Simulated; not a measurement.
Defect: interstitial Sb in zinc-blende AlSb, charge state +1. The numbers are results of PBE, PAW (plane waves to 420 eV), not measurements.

Cell of 64 host sites held at the relaxed PBE lattice; one k-point at (0.250, 0.250, 0.250); Fermi-Dirac width 0.01 eV, spin-restricted; finite-size errors left in. Static, classical nuclei. Spin-orbit coupling is left out. The charge state is imposed; whether it is stable for some Fermi level was not computed. Sites that were not tried may lie lower. The start lies 0.22 eV above the lowest site run (PBE).

Barriers: single points on a 2×2×2 k-point mesh shifted by half a step at the bands' geometries (they differ from the bands' own by up to 0.17 eV, and are uncertain by about as much).

The step: several atoms move together, Sb the farthest. Atoms about the jump, Cartesian Å from the middle of the jump, before and after:

```tsv
atom	x0	y0	z0	x1	y1	z1
Sb1	-0.43	0.10	-0.43	0.43	-0.10	0.43
Al2	1.26	-1.60	1.26	1.12	-2.47	1.12
Al3	1.23	1.89	-1.89	1.28	1.87	-1.95
Al4	-1.89	1.89	1.23	-1.96	1.87	1.28
Sb5	2.78	0.14	-0.33	3.05	0.47	-0.47
Sb6	-0.33	0.14	2.78	-0.47	0.48	3.05
Al7	-1.82	-1.68	-1.82	-1.81	-1.42	-1.80
Sb8	-0.32	0.15	-3.49	-0.26	0.15	-3.38
Sb9	-0.31	3.54	-0.31	-0.34	3.33	-0.33
Sb10	-3.49	0.15	-0.32	-3.38	0.15	-0.26
```

Question: Predict the transition state.

Answer: 
```
atom      x      y      z
----  -----  -----  -----
Sb1    0.04   0.16  -0.04
Al2    1.14  -1.88   1.26
Al3    1.29   1.95  -1.92
Al4   -1.89   1.89   1.27
Sb5    2.92   0.27  -0.39
Sb6   -0.35   0.19   2.89
Al7   -1.75  -1.51  -1.75
Sb8   -0.26   0.15  -3.37
Sb9   -0.36   3.51  -0.36
Sb10  -3.38   0.14  -0.27
```
It lies 0.037 eV above the start and 0.25 eV above the end. The saddle point's order was not checked. Symmetry-equivalent saddle points exist between the same ends.
